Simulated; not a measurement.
Starting geometry of a relaxation of a model of amorphous Si$_{20}$B$_{10}$N$_{30}$, as a machine-learned potential (CHGNet) left it. It is a model cell: composition and starting density were chosen by hand, and all elements were melted together. Formal charges leave 20 electrons over.

```
BN3Si2
1.0
    9.10240     0.00000     0.00000
    0.00000     9.10240     0.00000
    0.00000     0.00000     9.10240
Si B N
20 10 30
Direct
  0.75111   0.91087   0.09087
  0.86674   0.07732   0.57425
  0.64671   0.57729   0.15521
  0.54950   0.56384   0.85838
  0.05545   0.61279   0.69884
  0.52479   0.71545   0.49144
  0.26919   0.44437   0.80592
  0.74408   0.55861   0.56076
  0.06370   0.68492   0.21667
  0.72572   0.13665   0.37317
  0.95361   0.15755   0.97303
  0.35443   0.92825   0.48851
  0.83636   0.63889   0.91860
  0.23201   0.10641   0.80428
  0.29492   0.80673   0.71866
  0.68033   0.09181   0.84101
  0.50344   0.46121   0.55229
  0.24382   0.30986   0.05838
  0.43373   0.89865   0.98489
  0.39977   0.28462   0.38429
  0.75193   0.37783   0.98155
  0.79433   0.85876   0.39682
  0.36030   0.08824   0.23982
  0.94509   0.55733   0.41885
  0.97418   0.41652   0.12771
  0.01978   0.27785   0.70487
  0.90271   0.89862   0.84216
  0.31806   0.62696   0.03758
  0.04985   0.82420   0.51450
  0.33624   0.81486   0.22932
  0.92953   0.91420   0.47251
  0.40616   0.79038   0.36563
  0.75044   0.72241   0.06873
  0.44273   0.70058   0.96395
  0.60813   0.44919   0.00969
  0.26414   0.48691   0.99595
  0.07892   0.41822   0.72168
  0.05007   0.27446   0.09767
  0.73965   0.95781   0.27553
  0.37172   0.08942   0.39992
  0.18471   0.88606   0.57533
  0.35772   0.95522   0.15370
  0.60478   0.97963   0.97708
  0.29496   0.93940   0.85852
  0.44870   0.45951   0.73551
  0.04615   0.15405   0.80075
  0.71169   0.60842   0.77330
  0.99684   0.51016   0.26860
  0.02834   0.65582   0.51410
  0.96061   0.74401   0.82129
  0.34638   0.24136   0.19771
  0.30291   0.25323   0.88623
  0.77832   0.22736   0.93857
  0.22967   0.63836   0.74988
  0.80242   0.97886   0.73941
  0.24665   0.70130   0.15883
  0.46049   0.84043   0.62812
  0.91570   0.96761   0.99656
  0.71117   0.73694   0.45613
  0.88365   0.47244   0.00567
```

All values below come from PBE, scalar-relativistic without spin-orbit coupling (plane waves to 420 eV, PAW). Sampling: the zone centre alone; Fermi-Dirac width 0.02 eV; no spin polarisation. The cell may change its shape at fixed volume.

Bonds are counted up to Si-Si 2.60 Å, Si-B 2.28 Å, Si-N 2.14 Å, B-B 1.97 Å, B-N 1.90 Å, N-N 1.70 Å. Two cations that share two anions don't count as bonded, nor two that share one unless they lie closer than Si-Si 2.38 Å, Si-B 2.09 Å, B-B 1.80 Å.

Problem. What does the relaxation do?

Solution. The energy falls by 91 meV/atom in 44 steps, and the largest force component goes from 2.26 to 0.015 eV/Å. Self-consistency was reached. Stress components of up to 3.7 GPa stay. Mean coordination at one set of cut-offs (metal atoms count anions alone where O, N, F or Cl are present): Si 3.55 to 3.75, B 2.90 to 3.00, N 3.00 to 3.03. A later run seeded with moments lost them.

Problem. How do the atoms move (Å, apart from the cell's own change and a common shift)?

Solution. 
| atom | dx | dy | dz |
|---|---|---|---|
| Si4 | 0.51 | -1.50 | -0.45 |
| N34 | -0.20 | 0.27 | 0.81 |
| N47 | 0.29 | -0.76 | -0.25 |
| Si3 | -0.64 | 0.33 | -0.41 |
| Si20 | 0.58 | -0.10 | -0.19 |
| N56 | -0.49 | 0.21 | 0.12 |
| Si9 | -0.44 | 0.24 | 0.10 |
| N33 | -0.34 | 0.07 | -0.34 |
| Si6 | 0.02 | 0.02 | -0.45 |
| B28 | -0.34 | 0.15 | 0.25 |
| N53 | 0.18 | 0.00 | 0.41 |
| N42 | -0.33 | 0.26 | -0.05 |
| Si10 | -0.32 | -0.19 | 0.10 |
| Si16 | 0.03 | 0.29 | 0.22 |
| N45 | 0.02 | -0.24 | -0.24 |
| B23 | -0.25 | 0.19 | 0.05 |
| B21 | 0.12 | 0.05 | 0.28 |
| N32 | -0.05 | 0.15 | -0.26 |
| N57 | 0.04 | 0.01 | -0.29 |
| B30 | -0.08 | 0.06 | -0.26 |
| N43 | -0.06 | 0.22 | 0.14 |
| Si19 | -0.03 | 0.23 | 0.12 |
| N60 | 0.01 | 0.12 | 0.24 |
| Si13 | -0.16 | -0.18 | -0.11 |
| Si14 | 0.03 | -0.08 | 0.25 |
| N44 | 0.24 | -0.04 | -0.10 |
| Si17 | 0.06 | 0.11 | -0.23 |
| N51 | 0.09 | 0.23 | 0.07 |
| N46 | 0.12 | -0.18 | 0.11 |
| N40 | -0.12 | 0.19 | 0.06 |
| N55 | 0.01 | 0.20 | 0.13 |
| B22 | 0.20 | -0.11 | -0.03 |
| Si15 | 0.14 | -0.02 | -0.18 |
| Si8 | 0.13 | -0.10 | -0.14 |
| N50 | -0.16 | -0.10 | -0.08 |
| B24 | 0.13 | -0.12 | 0.10 |
| N35 | 0.11 | -0.03 | -0.17 |
| Si11 | 0.10 | -0.07 | 0.14 |
| B26 | 0.04 | -0.16 | 0.08 |
| Si2 | 0.03 | 0.06 | 0.16 |
| N59 | 0.10 | -0.10 | -0.06 |
| B25 | 0.07 | 0.06 | 0.11 |
| N37 | 0.08 | -0.10 | 0.04 |
| Si18 | 0.06 | 0.11 | 0.05 |
| Si12 | -0.04 | 0.05 | -0.11 |
| N31 | 0.04 | 0.07 | 0.10 |
| N49 | 0.12 | 0.05 | -0.01 |
| N38 | 0.12 | 0.03 | 0.02 |
| N54 | 0.09 | -0.02 | -0.08 |
| N36 | 0.01 | 0.12 | 0.02 |
| Si7 | 0.10 | 0.05 | 0.01 |
| N41 | 0.06 | 0.09 | 0.03 |
| N58 | -0.07 | -0.08 | 0.03 |
| N52 | 0.10 | 0.00 | 0.03 |
| B27 | -0.10 | -0.02 | 0.00 |
| B29 | 0.05 | 0.06 | 0.05 |
| Si1 | -0.07 | 0.02 | -0.04 |
| Si5 | 0.07 | -0.04 | -0.01 |
| N48 | -0.01 | 0.01 | 0.08 |
| N39 | 0.03 | -0.03 | 0.06 |
